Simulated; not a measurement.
Base system: CdSiP₂ in the chalcopyrite structure (space group I-42d, No. 122; a = 5.644 Å, c = 10.500 Å).

The values are results of PBEsol, no SOC, not measurements.

One change was made to it. Results:

The volume per atom falls by 2.20 Å³ (20.91 Å³ → 18.71 Å³); the band gap shrinks by 0.08 eV, from 1.24 eV to 1.16 eV.

Which of these changes matches the shifts?
A. P → Bi
B. P → Al
C. Cd → Zn

C, Cd → Zn. For comparison, the band gap in the other runs: P → Bi gives zero; P → Al gives zero.

Spin-orbit coupling, missing from the scalar runs, can matter with Bi. Stability against distortions was not tested. As relaxed here, CdBi2Si and Al2CdSi are hypothetical phases, not in the database extracts checked. All final runs are without spin polarisation. Al2CdSi changed shape or symmetry markedly on relaxing and may have left the parent's structure type. A zero or small gap of CdBi2Si can be the functional's error rather than a property of the material.
